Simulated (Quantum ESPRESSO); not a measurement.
# Several settings converged on Ni₃Al (P4mm, 4 atoms in the cell)

```
Ni3Al
1.0
    3.58785     0.00000     0.00000
    0.00000     3.58785     0.00000
    0.00000     0.00000     3.58785
Al Ni
1 3
Direct
  0.00000   0.00000   0.01394
  0.00000   0.50000   0.50000
  0.50000   0.00000   0.50000
  0.50000   0.50000   0.00000
```
Moments meant for the start (each program seeds them in its own way; μB, in the order of the atoms Al Ni Ni Ni): 0.0 0.5 0.5 0.5.

Base method: PBE, PSlibrary ultrasoft (PBE) pseudopotentials (plane waves; Quantum ESPRESSO).

Base settings: ecutwfc = 50 Ry; ecutrho = 300 Ry; occupations = smearing; smearing = gaussian; degauss = 0.0073499 Ry; nspin = 2; potentials = {Al: Al.pbe-n-rrkjus_psl.1.0.0.UPF, Ni: Ni.pbe-n-rrkjus_psl.1.0.0.UPF}; K_POINTS = automatic 4 4 4 0 0 0; conv_thr = 1e-09 Ry; mixing_beta = 0.5.

The count of work is k-points × plane waves × bands × iterations; it is no time. Core times come from one kind of shared machine, to one figure; runs under 30 s give none.

**Shifted k-point meshes**

Only quantities that move along the ladder and can be compared are tabulated.

```tsv
K_POINTS	free energy less the last step's (meV/atom)	pressure (GPa)	largest difference of a force vector from the last step's (eV/Å)	net moment (μB/atom)	count of work / last	core time / last (rough)
automatic 2 2 2 1 1 1	196.35	-0.91	0.024	0.233	0.0025	–
automatic 4 4 4 1 1 1	2.11	-3.62	0.006	0.158	0.016	–
automatic 6 6 6 1 1 1	-0.38	-3.73	0.002	0.145	0.051	–
automatic 8 8 8 1 1 1	0.09	-3.56	0.002	0.193	0.11	0.1
automatic 10 10 10 1 1 1	0.01	-3.58	0.000	0.175	0.19	0.2
automatic 18 18 18 1 1 1	0.00	-3.60	0.000	0.175	1.0	1
```

Coarsest K_POINTS that holds the pressure within 0.2 GPa of the last step, with all finer ones: automatic 4 4 4 1 1 1, at 0.016 of the last step's count of work; the step before is off by 2.7 GPa.

Coarsest K_POINTS that holds the forces within 0.01 eV/Å of the last step, with all finer ones: automatic 4 4 4 1 1 1, at 0.016 of the last step's count of work; the step before is off by 0.024 eV/Å.

Coarsest K_POINTS that holds the free energy within 5 meV/atom of the last step, with all finer ones: automatic 4 4 4 1 1 1, at 0.016 of the last step's count of work; the step before is off by 200 meV/atom.

**The k-point mesh at a smearing width of 0.3 eV**

In this ladder: degauss = 0.02205 Ry.

Only quantities that move along the ladder and can be compared are tabulated.

| K_POINTS | free energy less the last step's (meV/atom) | pressure (GPa) | largest difference of a force vector from the last step's (eV/Å) | count of work / last |
|---|---|---|---|---|
| automatic 3 3 3 0 0 0 | 28.08 | -2.62 | 0.018 | 0.021 |
| automatic 5 5 5 0 0 0 | 1.46 | -3.51 | 0.001 | 0.059 |
| automatic 10 10 10 0 0 0 | 0.04 | -3.47 | 0.000 | 0.44 |
| automatic 15 15 15 0 0 0 | 0.00 | -3.47 | 0.000 | 1.0 |

Coarsest K_POINTS that holds the pressure within 0.1 GPa of the last step, with all finer ones: automatic 5 5 5 0 0 0, at 0.059 of the last step's count of work; the step before is off by 0.85 GPa.

Coarsest K_POINTS that holds the forces within 0.01 eV/Å of the last step, with all finer ones: automatic 5 5 5 0 0 0, at 0.059 of the last step's count of work; the step before is off by 0.018 eV/Å.

Coarsest K_POINTS that holds the free energy within 2 meV/atom of the last step, with all finer ones: automatic 5 5 5 0 0 0, at 0.059 of the last step's count of work; the step before is off by 28 meV/atom.

**The SCF threshold**

The mesh stays at the base's, so the ladder's end is converged at best in this setting alone.

Only quantities that move along the ladder and can be compared are tabulated.

| conv_thr | free energy less the last step's (meV/atom) | largest difference of a force vector from the last step's (eV/Å) | net moment (μB/atom) | count of work / last |
|---|---|---|---|---|
| 0.0073 Ry | 6.32 | 0.024 | 0.115 | 0.27 |
| 7.3e-05 Ry | 0.10 | 0.007 | 0.020 | 0.50 |
| 7.3e-07 Ry | 0.00 | 0.000 | 0.000 | 0.68 |
| 7.3e-09 Ry | 0.00 | 0.000 | 0.000 | 0.77 |
| 1e-09 Ry | 0.00 | 0.000 | 0.000 | 0.77 |
| 7.3e-14 Ry | 0.00 | 0.000 | 0.000 | 1.0 |

Coarsest conv_thr that holds the forces within 0.02 eV/Å of the last step, with all finer ones: 7.3e-05 Ry; the step before is off by 0.024 eV/Å.

Coarsest conv_thr that holds the free energy within 5 meV/atom of the last step, with all finer ones: 7.3e-05 Ry; the step before is off by 6.3 meV/atom.

Coarsest conv_thr that holds the net moment within 0.05 μB/atom of the last step, with all finer ones: 7.3e-05 Ry; the step before is off by 0.12 μB/atom.

On the base run: the starting cell has typed, rounded lattice constants, without a prior relaxation at this level. Its lattice was rescaled by up to half a per cent. One atom was moved a little off its site on purpose. The starting moments vanished: the run ended non-magnetic, which need not be the lowest state. In the base run, with a pressure of about -4 GPa the cell is away from its equilibrium volume at this level. Without a gap this mesh is coarse (it stands for a supercell whose shortest vector is 14 Å).
